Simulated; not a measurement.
**Sn, response to strain**

Start from Sn in the diamond structure (space group Fd-3m, No. 227).

```yaml
crystal:
  lattice:
    - [0.00000, 3.28324, 3.28324]
    - [3.28324, 0.00000, 3.28324]
    - [3.28324, 3.28324, 0.00000]
  atoms:
    - { symbol: Sn, position: [0.00000, 0.00000, 0.00000] }
    - { symbol: Sn, position: [0.25000, 0.25000, 0.25000] }
```

Cartesian axes are those of the cell as printed.

Strains are applied to the cell and any free atomic positions relax; under biaxial strain the out-of-plane vector relaxes too.

Level of theory: plane-wave PAW DFT at the r2SCAN level (unnamed code 500 eV), no spin-orbit coupling.

Candidates:
(a) biaxial strain −2.00 %, plane normal [001], relaxed out of plane
(b) biaxial strain −1.50 %, plane normal [001], relaxed out of plane
(c) biaxial strain −1.00 %, plane normal [001], relaxed out of plane

Notes on the quantities. energy relative to the base: free energy F.

Question: Order them by energy relative to the base, lowest first.

Answer: (c) biaxial strain −1.00 %, plane normal [001], relaxed out of plane (+1.6 meV/atom), (b) biaxial strain −1.50 %, plane normal [001], relaxed out of plane (+3.5 meV/atom), (a) biaxial strain −2.00 %, plane normal [001], relaxed out of plane (+6.4 meV/atom)

No phonon test of stability was made.
